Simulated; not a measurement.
A geometry from early in the relaxation of N on the (101) surface of alpha cristobalite (a metastable polymorph) (every outer O closed by H; a constructed slab, bottom: O), one in a cell of 44 Å², started at the site 'top H #2'.

Host crystal: alpha cristobalite, with a band gap (PBE, scalar-relativistic without spin-orbit coupling).

```yaml
crystal:
  lattice:
    - [5.08305, 0.00000, 0.00000]
    - [0.00000, 8.73100, 0.00000]
    - [0.00000, 0.00000, 29.00000]
  atoms:
    - { symbol: O, position: [0.84025, 0.17078, 0.36023] }
    - { symbol: O, position: [0.19192, 0.45773, 0.36063] }
    - { symbol: Si, position: [0.79745, 0.09103, 0.41061] }
    - { symbol: O, position: [0.82663, 0.90518, 0.40492] }
    - { symbol: Si, position: [0.27273, 0.53864, 0.41033] }
    - { symbol: O, position: [0.50006, 0.12098, 0.42955] }
    - { symbol: O, position: [0.52545, 0.65126, 0.40328] }
    - { symbol: O, position: [0.02191, 0.63473, 0.42838] }
    - { symbol: O, position: [0.00162, 0.16350, 0.44839] }
    - { symbol: Si, position: [0.76255, 0.74240, 0.42992] }
    - { symbol: O, position: [0.33595, 0.40523, 0.44813] }
    - { symbol: Si, position: [0.29806, 0.22320, 0.45987] }
    - { symbol: O, position: [0.68036, 0.77351, 0.48314] }
    - { symbol: O, position: [0.35596, 0.19884, 0.51441] }
    - { symbol: Si, position: [0.65478, 0.74905, 0.53825] }
    - { symbol: O, position: [0.70621, 0.56997, 0.55053] }
    - { symbol: Si, position: [0.26807, 0.23115, 0.56754] }
    - { symbol: O, position: [0.35844, 0.79899, 0.55291] }
    - { symbol: O, position: [0.49942, 0.32480, 0.59415] }
    - { symbol: O, position: [0.99806, 0.32959, 0.56842] }
    - { symbol: O, position: [0.85764, 0.86310, 0.56523] }
    - { symbol: Si, position: [0.75811, 0.43390, 0.58847] }
    - { symbol: O, position: [0.22328, 0.06563, 0.59307] }
    - { symbol: Si, position: [0.15055, 0.88533, 0.58660] }
    - { symbol: O, position: [0.81795, 0.50655, 0.63921] }
    - { symbol: O, position: [0.13653, 0.79888, 0.63730] }
    - { symbol: H, position: [0.95283, 0.26135, 0.35900] }
    - { symbol: H, position: [0.33628, 0.43826, 0.33958] }
    - { symbol: H, position: [0.93729, 0.59422, 0.64082] }
    - { symbol: H, position: [0.28809, 0.80791, 0.65738] }
    - { symbol: N, position: [0.93729, 0.59422, 0.67669] }
```

Set-up: 31 atoms, 9.2 Å thick at the start with caps and adatoms under the adsorbate (thin: gaps and levels are the slab's own); mesh 4x3x1; 0.01 eV smearing; dipole correction on; one frame; no symmetry held; spin-polarised, no spin-orbit, no U, no dispersion correction.

Question: Which of the free atoms feel forces over three tenths of the largest in PBE run with an electronic-structure code, and what are they? Held atoms (counted from 1): 1, 2, 3, 4, 5, 6, 7, 8, 9, 10, 11, 12, 13, 27, 28.

Answer: 

```tsv
atom	Fx (eV/Å)	Fy	Fz
O25	-6.65	-8.24	-2.21
H29	6.15	7.42	-3.00
N31	0.08	-0.29	6.20
```
